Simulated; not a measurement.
Consider a (110) superlattice of 7 layers of MgSe and 7 of CuBr (both in the zinc blende type), in-plane lattice that of MgSe; the cell holds Mg7Se7Cu7Br7 (MgSe held in this type, which need not be the stable form). Offsets are the edge of CuBr less that of MgSe.

All values below come from PBE (plane waves to 420 eV, PAW). Scalar-relativistic, without spin–orbit coupling; PBE gaps are too small against experiment. Its k-point mesh 6×4×1, Fermi–Dirac width 0.01 eV.

Question: Predict its period, gap and band alignment.

Answer: The period is 28.43 Å. The in-plane lattice vector is 4.239 Å, the strain of bulk CuBr held on this lattice, in plane and along the normal is +4.76 %, then -4.60 % and the PBE gap of the superlattice over the mesh and listed points off it comes out as 0.65 eV. The valence offset, CuBr less MgSe (PBE) is +1.44 eV.
